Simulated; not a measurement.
Input:

End structure of the (0001) surface of wurtzite BeO, Be-terminated, 2x2 with 2 H on 4 top atoms (bottom of the slab: 2 H on 4 bottom sites):

```
CELL_PARAMETERS angstrom
      5.42362     0.00000     0.00000
     -2.71181     4.69699     0.00000
      0.00000     0.00000    28.00000
ATOMIC_POSITIONS crystal
  O  0.33445 0.16555 0.32819
  O  0.83287 0.16713 0.32873
  O  0.33287 0.66714 0.32873
  O  0.83445 0.66554 0.32818
  Be 0.15530 0.34471 0.34616
  Be 0.67751 0.32250 0.34802
  Be 0.17750 0.82248 0.34803
  Be 0.65529 0.84469 0.34617
  O  0.16667 0.33333 0.40638
  O  0.66667 0.33333 0.40638
  O  0.16667 0.83333 0.40638
  O  0.66667 0.83333 0.40638
  Be 0.33333 0.16667 0.42560
  Be 0.83333 0.16667 0.42560
  Be 0.33333 0.66667 0.42560
  Be 0.83333 0.66667 0.42560
  O  0.33335 0.16609 0.48469
  O  0.83296 0.16648 0.48479
  O  0.33338 0.66733 0.48476
  O  0.83376 0.66690 0.48466
  Be 0.16682 0.33381 0.50418
  Be 0.66694 0.33366 0.50434
  Be 0.16655 0.83292 0.50452
  Be 0.66646 0.83306 0.50437
  O  0.16762 0.33510 0.56296
  O  0.66753 0.33514 0.56304
  O  0.16574 0.83165 0.56387
  O  0.66590 0.83159 0.56381
  Be 0.33525 0.17069 0.58307
  Be 0.83542 0.17060 0.58304
  Be 0.33182 0.66347 0.58314
  Be 0.83167 0.66345 0.58321
  O  0.33284 0.16590 0.64067
  O  0.83308 0.16589 0.64065
  O  0.33552 0.67098 0.64417
  O  0.83538 0.67077 0.64430
  Be 0.16016 0.32032 0.66667
  Be 0.65982 0.31959 0.66671
  Be 0.17064 0.84115 0.65439
  Be 0.67057 0.84119 0.65439
  H  0.33883 0.16115 0.29355
  H  0.83883 0.66120 0.29355
  H  0.14384 0.28774 0.71499
  H  0.64210 0.28411 0.71499
```

Set-up: 44 atoms, 11.7 Å thick at the start with caps and adatoms (thin: gaps and levels are the slab's own); mesh 5x5x1; 0.025 eV smearing; dipole correction on; 8 atoms held, the rest relaxed; no symmetry held; no spin, no spin-orbit, no U.

Q: What gap of the slab on its k-mesh does PBE give?

A: 0.31 eV

Q: Estimate the highest filled level below the top vacuum level that PBE returns for this input.

A: 6.99 eV
